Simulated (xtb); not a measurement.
xtb 6.7.1, GFN2-xTB: Nb(OH)3(NMe2)2 (C[N](C)[Nb]([OH])([OH])([OH])[N](C)C), 25 atoms. The geometry is a generated start, not checked to be a minimum at this level.

```yaml
method: GFN2-xTB
"--acc": 1 (default)
"--etemp (K)": 300 (default)
detailed input (--input): "none: ANC optimiser, Lindh (1995) Hessian, microcycle=20, maxdispl=1.0, hlow=0.01 (default)"
basis_functions: 61
valence_electrons: 64
```

```xyz
25

Nb    -0.0041     0.1912     1.0026
O      1.5959    -0.5410     1.3963
H      2.3663    -0.8000     1.9066
O      0.0433     0.8962     2.8450
H     -0.6469     1.4102     3.2747
O     -1.6417     0.9551     0.8021
H     -2.4813     1.4188     0.8250
N     -0.6581    -1.4317     0.0053
C     -2.0154    -1.9336    -0.0096
C      0.2391    -2.4778    -0.4447
H     -2.2910    -2.2683    -1.0194
H     -2.1371    -2.7915     0.6721
H     -2.7080    -1.1453     0.2950
H      0.2216    -3.3460     0.2358
H     -0.0612    -2.8273    -1.4420
H      1.2574    -2.0876    -0.5071
N      0.8170     1.1748    -0.5797
C      1.9417     2.0709    -0.4045
C      0.0140     1.5748    -1.7154
H      2.5780     2.0735    -1.3021
H      1.6071     3.1083    -0.2225
H      2.5430     1.7431     0.4507
H     -0.5002     2.5366    -1.5389
H      0.6508     1.6934    -2.6019
H     -0.7301     0.8033    -1.9235
```

Charge 0 and multiplicity 1 are set for this test and not shown to be the ground state.

The structure is relaxed from this start with --opt LEVEL for the levels crude, sloppy, loose, lax, normal, tight, vtight, extreme, once each. Up to the end of the extreme run atoms move by at most 0.53 Å along an axis.

Question: Choose the cheapest level whose final energy lies within 1 meV of that of extreme.

Answer: normal: 18 cycles against 35, ending 0.21 meV above.

| level | cycles | energy above the extreme run (meV) | gradient norm (eV/Å) |
|---|---|---|---|
| crude | 1 | 20 | 0.15 |
| sloppy | 1 | 20 | 0.15 |
| loose | 1 | 20 | 0.15 |
| lax | 13 | 1.7 | 0.097 |
| normal | 18 | 0.21 | 0.049 |
| tight | 21 | 0.069 | 0.017 |
| vtight | 27 | 0.018 | 0.0057 |
| extreme | 35 | — | 0.0014 |
